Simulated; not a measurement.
## (ZnS)n/(ZnSe)m (111) superlattices, zinc blende type

Atoms and period relaxed at a fixed in-plane lattice; gaps on the mesh and listed points. Materials are held in the type named, stable or not.

These are PBE (plane waves to 420 eV, PAW) values and carry that method's errors. Spin–orbit coupling is left out; PBE gaps are too small against experiment.

```tsv
n/m	in-plane lattice	period (Å)	PBE gap (eV)
(1) 1/2	ZnS	9.98	1.24
(2) 2/7	ZnS	30.21	1.14
(3) 4/5	ZnS	29.66	1.18
(4) 7/11	ZnS	59.59	1.12
(5) 14/4	ZnS	57.67	1.22
(6) 4/5	ZnSe	28.75	1.16
```
